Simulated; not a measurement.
The reference is ZnS in the wurtzite structure (space group P6_3mc, No. 186).

```yaml
crystal:
  lattice:
    - [3.84511, 0.00000, 0.00000]
    - [-1.92255, 3.32996, 0.00000]
    - [0.00000, 0.00000, 6.30566]
  atoms:
    - { symbol: Zn, position: [0.66667, 0.33333, 0.99985] }
    - { symbol: Zn, position: [0.33333, 0.66667, 0.49985] }
    - { symbol: S, position: [0.66667, 0.33333, 0.62535] }
    - { symbol: S, position: [0.33333, 0.66667, 0.12535] }
```

Cartesian axes are those of the cell as printed.

Computed with plane-wave PAW DFT at the PBE level (unnamed code 420 eV), no spin-orbit coupling.

Before the change:

| Item | Result |
|---|---|
| Band gap | 2.08 eV |
| Valence-band top at Γ | 0.00, 0.00, -0.07 eV |

Now apply this change: the cell is stretched by 4.01 % along x with no lateral relaxation; the atoms relax in the strained cell.

Q: What does the calculation give for the stress, band gap, valence-band top at Γ and energy relative to the base after the change?

A: The stress (xx, yy, zz, yz, xz, xy; compression positive) amounts to (-4.22, -1.83, -1.39, 0.00, 0.00, 0.00) GPa; the band gap drops by 0.21 eV to 1.87 eV; the valence-band top at Γ (three highest levels, from the VBM) changes from 0.00, 0.00, -0.07 eV to 0.00, -0.05, -0.13 eV; the energy goes up by 11 meV/atom.

Stability against distortions was not tested.
